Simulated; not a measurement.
Start of a relaxation of bcc W (1 1 1) on zinc-blende GaSb (1 1 1) (film strained to the substrate, faces as cut), prepared with a machine-learned potential:

```
CELL_PARAMETERS angstrom
      4.39298     0.00000     0.06505
      2.19649     3.80443     0.08650
      1.39825     0.10990    23.91729
ATOMIC_POSITIONS crystal
  Ga 0.59673 0.69357 0.14447
  Ga 0.89003 0.02363 0.29481
  Ga 0.06727 0.28942 0.44364
  Ga 0.64935 0.91318 0.57431
  Sb 0.51353 0.86530 0.03200
  Sb 0.91519 0.02539 0.18236
  Sb 0.20690 0.35028 0.33334
  Sb 0.38494 0.61613 0.48843
  W  0.95866 0.23785 0.64399
  W  0.30348 0.57497 0.60945
  W  0.26384 0.56136 0.72498
  W  0.61046 0.89921 0.68586
  W  0.57064 0.88516 0.80391
  W  0.91667 0.22303 0.76573
  W  0.87693 0.20865 0.88663
  W  0.22365 0.54673 0.84611
  W  0.18757 0.53346 0.96277
  W  0.53210 0.87108 0.92023
```

The numbers are results of PBE (plane waves to 420 eV, PAW), not measurements. Spin–orbit coupling is left out; the runs are not spin-polarised. Its k-point mesh 8×8×1, Fermi–Dirac width 0.05 eV.

Held fixed: cell quantities a, b, gamma; free forces relaxed under 0.04 eV/Å.

Problem. What does it relax into, and how much energy is released?

Solution. The energy falls by 0.367 eV, and the end has space group P1.

```
CELL_PARAMETERS angstrom
      4.39199    -0.00113     0.11374
      2.19459     3.80227     0.17967
      1.66331     0.54229    23.89772
ATOMIC_POSITIONS crystal
  Ga 0.49650 0.74542 0.14378
  Ga 0.78194 0.03754 0.29392
  Ga 0.06208 0.31878 0.44458
  Ga 0.68053 0.94168 0.57631
  Sb 0.60203 0.86317 0.03290
  Sb 0.81835 0.06770 0.18086
  Sb 0.10219 0.35776 0.33202
  Sb 0.37949 0.63653 0.48922
  W  0.98999 0.25090 0.64489
  W  0.33567 0.59671 0.60868
  W  0.29583 0.55548 0.72595
  W  0.64160 0.90144 0.68952
  W  0.60154 0.86152 0.80401
  W  0.94815 0.20777 0.76576
  W  0.90717 0.16827 0.88374
  W  0.25361 0.51411 0.84523
  W  0.21335 0.47467 0.96026
  W  0.55795 0.81896 0.92140
```
